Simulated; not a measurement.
**Antifluorite Na2S: band gap by level of theory**

No measured value is used here.

Problem. Put these levels in order of the band gap that they give for antifluorite Na2S, smallest first: G0W0@PBE0+SOC, HSE06, LDA, PBEsol.

Solution. LDA (2.27 eV), PBEsol (2.39 eV), HSE06 (3.50 eV), G0W0@PBE0+SOC (5.09 eV)

Computed values are for a static lattice.  A ± on a computed value is a rough bar: the spread of its extrapolation, a floor set from checks against published values, or a statistical error. G0W0@PBE0+SOC: GW on a hybrid start was not checked against another program. G0W0@PBE0+SOC: spin–orbit coupling enters as the shift of the gap found with a semilocal functional. Values are at the measured cell. Cutoffs and k meshes differ between the levels. The program's density-functional and Hartree–Fock values are scalar-relativistic unless marked +SOC, with PAW data made under PBE.
